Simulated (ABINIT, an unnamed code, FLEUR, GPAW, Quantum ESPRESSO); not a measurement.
# Code comparison for MgSe (Fm-3m, 2 atoms in the cell)

Self-consistent single point.

```
MgSe
1.0
    0.00000     2.73000     2.73000
    2.73000     0.00000     2.73000
    2.73000     2.73000     0.00000
Mg Se
1 1
Direct
  0.00000   0.00000   0.00000
  0.50000   0.50000   0.50000
```

Shared settings, as the unnamed code writes them: kpoints.mp_grid.grid = 2 2 2; scf.occupations.method = fermi_dirac; scf.occupations.width = 0.01 eV. Potentials and cutoffs stand in the table.

| code | model | pressure (GPa) | gap on the mesh (eV) | cutoff |
|---|---|---|---|---|
| Quantum ESPRESSO | PBE, PseudoDojo standard norm-conserving (PBE) pseudopotentials | 8.44 | 1.459 | 90 Ry |
| GPAW | PBE, GPAW PAW datasets PBE (gpaw-data 1.0.1) | 8.35 | 1.465 | 800 eV |
| ABINIT | PBE, norm-conserving pseudopotentials (PseudoDojo nc-sr-05 PBE standard) | 8.40 | 1.459 | 1170 eV |
| FLEUR | PBE, all-electron FLAPW (FLEUR), scalar-relativistic valence | – | 1.653 | Kmax 4.3 1/bohr |
| unnamed code | PBE, default PAW files | 8.32 | 1.473 | 420 eV |

A dash marks a value that a program does not give, or that is left out as unsure.

Gaps are read on the mesh.

The spread over the programs that give each value: pressure within 0.12 GPa; gap on the mesh within 0.194 eV.

FLEUR treats all electrons, but the usual bases taken here (sphere radii, linearisation, local orbitals, empty states) were not tested for convergence, so the values are no reference for the others. The unnamed code's pressure is given at a fixed set of plane waves, as the other plane-wave codes print theirs. In the gap, FLEUR (by 0.191) lies more than 0.12 eV from the median of the plane-wave programs.

On the base mesh (8 8 8) the same programs gave: the unnamed code pressure 1.69 GPa, gap on the mesh 1.817 eV; Quantum ESPRESSO pressure 1.75 GPa, gap on the mesh 1.808 eV; ABINIT pressure 1.74 GPa, gap on the mesh 1.808 eV; GPAW pressure 1.65 GPa, gap on the mesh 1.813 eV; FLEUR gap on the mesh 1.996 eV.

The values differ from the base mesh's, so the mesh still matters here: the table compares the programs at equal settings.

The starting cell has typed, rounded lattice constants, without a prior relaxation at this level.

Left out of this page: CP2K and SIESTA (unsound by tests on forces, stress, charge or solver warnings); Elk (not drawn, or without a comparable value).

Keys are those of the unnamed code.
